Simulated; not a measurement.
A (6,0) germanium nanotube has 24 atoms in a period of 7.052 Å, a mean diameter of 7.65 Å, and lies 41 meV/atom over the unrolled, buckled sheet (germanene) relaxed at the same level. The tube's wall is buckled too, with its atoms at two radii.

Calculation: PBE (plane waves to 420 eV, PAW). Mesh 1×1×12. No spin polarisation. Isolated but for its images some 11 Å away. A hypothetical model, rolled from that sheet. Only distortions within the start's symmetry and period were free. Values not marked SOC lack spin–orbit coupling.

Problem. Which bending rigidity of the sheet does this imply in the thin-plate picture?

Solution. A plate bent to radius R stores D/(2R²) an area. The area an atom is π × 7.65 × 7.052/24 = 7.06 Å², so the stored energy is 0.041/7.06 = 0.0058 eV/Å². With R = 3.825 Å, D = 2R² × 0.0058 = 0.17 eV. This is an effective value for one tight tube: the buckling can change on rolling, so the sheet's rigidity under gentle bending may differ.
